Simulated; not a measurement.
Consider the formation energy of MoPt (CsCl type, Pm-3m) from the elements. Reaction: Pt (fcc) + Mo (bcc) → MoPt (CsCl type). The sign is products less reactants. The value is per atom of the solid.

MoPt (CsCl type, Pm-3m), 2 atoms in the cell; this is a structure built by hand that this text hasn't matched to a measured one; spin state with PBE: run without spin, k-point mesh 16×16×16 on the run's own vectors.
```xyz
2
Lattice="3.1777 0.0000 0.0000 0.0000 3.1777 0.0000 0.0000 0.0000 3.1777" Properties=species:S:1:pos:R:3 pbc="T T T"
Pt     0.0000     0.0000     0.0000
Mo     1.5888     1.5888     1.5888
```

Pt (fcc, Fm-3m), 1 atom in the cell, k-point mesh 26×26×26 on the run's own vectors. Conventional cell: a = 3.972 Å, b = 3.972 Å, c = 3.972 Å, α = 90.00°, β = 90.00°, γ = 90.00°.

Mo (bcc, Im-3m), 1 atom in the cell; spin state with PBE: run without spin, k-point mesh 26×26×26 on the run's own vectors. Conventional cell: a = b = c = 3.161 Å, α = β = γ = 90.00°.

Computed with an electronic-structure code (plane waves, PAW), its PAW set soft_1, cutoff 420 eV. The structures are at rest with PBE. Neutral cells; Fermi-Dirac smearing of at most 0.10 eV in the solids, energies taken to zero width. A dispersion term (D3(BJ), or D4 for r2SCAN) was computed beside these levels and is taken off wherever the name lacks it. Space groups of crystals are read within 0.01 Å. No zero-point or thermal terms. The runs are scalar-relativistic, without spin-orbit coupling.

### Question
What is the computed value (PBE)?

### Answer
0.24 eV/atom, for Pt (fcc) + Mo (bcc) → MoPt (CsCl type).

The program is a code for electronic structure.
